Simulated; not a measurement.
**The unreconstructed (101) (indexed on the two-atom tetragonal cell) surface of TiAl (top plane Al + Ti)**

Computed with PBE (plane waves to 420 eV, PAW).

Set-up: 16 atoms, 7.1 Å thick at the start (thin: gaps and levels are the slab's own); mesh 5x6x1; 0.1 eV smearing; dipole correction on; 8 atoms held, the rest relaxed; symmetry of the start imposed; no spin, no spin-orbit, no U.

The work function of the top face comes out as 4.30 eV. The slab started from already relaxed positions, so the atoms stayed in place and the run gives no relaxation energy for the cut surface. The cost is very roughly 2.1 core-minutes.
